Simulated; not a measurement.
A periodic model of amorphous Si₂₄O₄₈H₂:

```
HO24Si12
1.0
   10.75721     0.34124    -0.45444
    0.34124     9.88592    -0.10139
   -0.45444    -0.10139    11.20550
Si O H
24 48 2
Direct
  0.61157   0.13589   0.76307
  0.83120   0.69404   0.47915
  0.39743   0.71382   0.22659
  0.07560   0.35423   0.77450
  0.66871   0.86077   0.64054
  0.30398   0.81360   0.96328
  0.92290   0.14703   0.25557
  0.43780   0.83215   0.47889
  0.64748   0.35248   0.41342
  0.63752   0.14572   0.21494
  0.23663   0.33259   0.54357
  0.43394   0.51876   0.54878
  0.82080   0.43462   0.63001
  0.15059   0.59368   0.22190
  0.35878   0.06852   0.62989
  0.81275   0.70642   0.05868
  0.67637   0.58741   0.25637
  0.59353   0.45718   0.78669
  0.57666   0.69785   0.86559
  0.95715   0.83159   0.27396
  0.51783   0.24155   0.96809
  0.05476   0.32336   0.31731
  0.25508   0.11847   0.87134
  0.08203   0.61267   0.95764
  0.04289   0.21773   0.19792
  0.33821   0.94149   0.53671
  0.61785   0.20483   0.35185
  0.15731   0.27874   0.42520
  0.68973   0.43158   0.29854
  0.12686   0.22359   0.86092
  0.14285   0.54476   0.08219
  0.71231   0.67535   0.38011
  0.97081   0.99367   0.29944
  0.26247   0.06526   0.73219
  0.47020   0.48584   0.68824
  0.68955   0.74733   0.96895
  0.72303   0.01726   0.70465
  0.77099   0.59025   0.14931
  0.17722   0.72898   0.92380
  0.07680   0.48121   0.29007
  0.93558   0.66474   0.98136
  0.72540   0.50429   0.72366
  0.43164   0.76587   0.89665
  0.63316   0.28565   0.72840
  0.60105   0.98839   0.21064
  0.53333   0.63666   0.20833
  0.87840   0.55385   0.55001
  0.92250   0.26878   0.36180
  0.52512   0.43774   0.45885
  0.54712   0.38851   0.91502
  0.37217   0.20584   0.92665
  0.78510   0.14657   0.18444
  0.61061   0.79183   0.74774
  0.75158   0.33741   0.52759
  0.79784   0.80005   0.59022
  0.16347   0.35589   0.66337
  0.93310   0.34529   0.70923
  0.07994   0.49580   0.85244
  0.29248   0.47494   0.51379
  0.29911   0.60504   0.26544
  0.57581   0.88694   0.52080
  0.55028   0.23424   0.11249
  0.34794   0.21342   0.56454
  0.60977   0.12068   0.90666
  0.43099   0.68147   0.52823
  0.33985   0.79169   0.10694
  0.49922   0.05617   0.69620
  0.25758   0.97625   0.94538
  0.93080   0.76372   0.40190
  0.85525   0.82462   0.15710
  0.08498   0.74622   0.23910
  0.41658   0.83120   0.33289
  0.53491   0.96398   0.25863
  0.80561   0.04282   0.68755
```

Methods: PBE, scalar-relativistic without spin-orbit coupling; r2SCAN, scalar-relativistic without spin-orbit coupling. Neutral PBE cell, which sets geometry, pressure and energy: sampling: a 2×2×2 Γ-centred mesh; Fermi-Dirac width 0.02 eV; no spin polarisation. The usual formal charges leave 2 electrons over, so the level spacing at the Fermi energy parts defect or band states and needn't be the band gap.

A CHGNet melt-quench gave the starting glass, which DFT then relaxed. O atoms were pushed apart during the dynamics, to hinder bonds among them. The hot cell started wider than the set density and was brought back towards it in steps. It is the lowest in DFT energy of 2 quenches. It is a model cell: composition and starting density were chosen by hand, and all elements were melted together. No dispersion term was used. Cooling ran many orders faster than in experiment, which tends to leave more defects and strain. Values belong to this one cell and scatter from quench to quench. The volume was held where the preparation left it and the shape relaxed.

Give the pressure, the energy against reference phases and the spacing of the highest filled and lowest empty levels.


The pressure on a 2×2×2 Γ-centred mesh comes out as -2.21 GPa and the largest force and stress component on that mesh (the relaxation ran on the zone centre alone) is 0.06 eV/Å and 2.3 GPa. The energy relative to alpha cristobalite + H2 gas (lowest mix at this level among the phases computed, not always the ambient ones) is 0.134 eV/atom, the level spacing at the Fermi energy on a 2×2×2 Γ-centred mesh (PBE) is 3.52 eV and the level spacing at the Fermi energy at the zone centre (PBE) is 3.58 eV. The level spacing at the Fermi energy at the zone centre (r2SCAN) is 4.09 eV. The distance between the nearest levels spread over more than a fifth of the atoms or a third of the atoms of their main element (six at least) (PBE, zone centre) is 5.26 eV.

At PBE and the zone centre, how localised are the states just below and above the Fermi level (participation number: the atoms over which a state spreads)?

The highest filled state is spread over 6.3 atoms' worth, largest on Si19, with weights by element (charge in smoothed Voronoi cells) Si 0.53, O 0.47, H 0.00. The lowest empty state is spread over 38.1 atoms' worth, largest on H74, with weights by element (charge in smoothed Voronoi cells) O 0.64, Si 0.24, H 0.13.

At PBE the levels at the filled edge of the gap are localised (band-tail or defect states), and the nearest spread-out levels lie 5.3 eV apart at the zone centre.

Cut-offs for bonds: Si-Si 2.60 Å, Si-O 1.98 Å, Si-H 1.70 Å, O-O 1.58 Å, O-H 1.16 Å, H-H 0.90 Å. Two cations that share two anions don't count as bonded, nor two that share one unless they lie closer than Si-Si 2.38 Å.

Added carriers, by PBE, scalar-relativistic without spin-orbit coupling on the zone centre alone. Charged cells keep the cell fixed and stand in a uniform background, with no image correction, at a width of 0.01 eV; where the count is odd the moment is locked at 1 μB, unless the neutral cell bore moments. Each starts from the undistorted neutral geometry alone. PBE's self-interaction favours spread-out carriers, so it can miss traps that a hybrid finds.

What happens at PBE when the cell takes an extra electron and the atoms relax?

Relaxation lowers the charged cell by 0.05 eV. The largest moves are H74 0.40 Å, O67 0.06 Å, Si1 0.06 Å, O37 0.05 Å. The level that holds the added charge spreads over 23.5 atoms' worth, most on H74 (weight 0.17): a partly localised carrier. No bond crosses its cut-off with a change of over 0.15 Å. Made neutral again at that geometry, the cell lies +0.09 eV from the neutral start.

What happens at PBE when the cell takes a hole and the atoms relax?

Relaxation lowers the charged cell by 1.79 eV. The largest moves are Si18 0.59 Å, O44 0.48 Å, Si19 0.42 Å, O43 0.36 Å. The level that was emptied spreads over 4.1 atoms' worth, most on Si19 (weight 0.47): a localised (trapped) carrier, which neighbours of that atom can share. Bonds broken: Si18-Si19. Made neutral again at that geometry, the cell lies +1.43 eV from the neutral start.
